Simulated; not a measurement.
Here is the system:

```yaml
crystal:
  lattice:
    - [-1.64114, 1.64114, 1.64114]
    - [1.64114, -1.64114, 1.64114]
    - [1.64114, 1.64114, -1.64114]
  atoms:
    - { symbol: Ta, position: [0.00000, 0.00000, 0.00000] }
```

All values below come from PBEsol, DFPT electron-phonon coupling, linearised Boltzmann equation (plane waves, PAW, scalar-relativistic). Cell: relaxed with this functional, without spin-orbit coupling.

Q: Predict λ, the logarithmic mean phonon energy and the superconducting Tc for μ* = 0.13 referred to 14.0 meV.

A: λ = 0.94, ħω_log = 12.6 meV, Tc 7.9 K from the anisotropic Eliashberg equations. μ* is a chosen number, and Tc is 10.8 K at 0.08 and 6.3 K at 0.16.

A metal at this level (no band gap). The phonons are harmonic. Spin-orbit coupling is left out, which matters with elements this heavy. For metals of groups 4 to 10, Tc at these values of μ* can lie well above the measured one. The self-energy correction of the phonons between q points moved λ by 3 %. The run warned that the eigensolver left some states short of its tolerance. Halving the electron mesh (36x36x36) moves the coupling by up to 2 %, Tc by up to 2 %. Smearing 0.20 eV; phonons on a 6x6x6 q mesh, which this run doesn't test.
